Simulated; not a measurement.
A Mo6Te6 chain, off equilibrium:

```yaml
crystal:
  lattice:
    - [18.00000, 0.00000, 0.00000]
    - [0.00000, 17.00000, 0.00000]
    - [0.00000, 0.00000, 4.45000]
  atoms:
    - { symbol: Mo, position: [0.58611, 0.50000, 0.00000] }
    - { symbol: Mo, position: [0.45694, 0.57896, 0.00000] }
    - { symbol: Mo, position: [0.45694, 0.42104, 0.00000] }
    - { symbol: Mo, position: [0.41389, 0.50000, 0.50000] }
    - { symbol: Mo, position: [0.54306, 0.42104, 0.50000] }
    - { symbol: Mo, position: [0.54306, 0.57896, 0.50000] }
    - { symbol: Te, position: [0.31882, 0.50000, 0.00000] }
    - { symbol: Te, position: [0.59059, 0.33387, 0.00000] }
    - { symbol: Te, position: [0.59059, 0.66613, 0.00000] }
    - { symbol: Te, position: [0.68118, 0.50000, 0.50000] }
    - { symbol: Te, position: [0.40941, 0.66613, 0.50000] }
    - { symbol: Te, position: [0.40941, 0.33387, 0.50000] }
```

These are PBE+D3(BJ) (plane waves to 420 eV, PAW) values and carry that method's errors. Mesh 1×1×68. No spin polarisation, so a magnetic state wasn't tested. Isolated but for its images some 11 Å away. A hypothetical model. Values not marked SOC lack spin–orbit coupling. Fermi–Dirac width 0.02 eV.

Problem. What forces act on the atoms (eV/Å, in the order given)?

Solution. 
| atom | Fx | Fy | Fz |
|---|---|---|---|
| Mo1 | -0.341 | 0.000 | 0.000 |
| Mo2 | 0.171 | -0.295 | 0.000 |
| Mo3 | 0.171 | 0.295 | 0.000 |
| Mo4 | 0.341 | 0.000 | 0.000 |
| Mo5 | -0.171 | 0.295 | 0.000 |
| Mo6 | -0.171 | -0.295 | 0.000 |
| Te7 | -0.038 | 0.000 | 0.000 |
| Te8 | 0.019 | -0.033 | 0.000 |
| Te9 | 0.019 | 0.033 | 0.000 |
| Te10 | 0.038 | 0.000 | 0.000 |
| Te11 | -0.019 | 0.033 | 0.000 |
| Te12 | -0.019 | -0.033 | 0.000 |
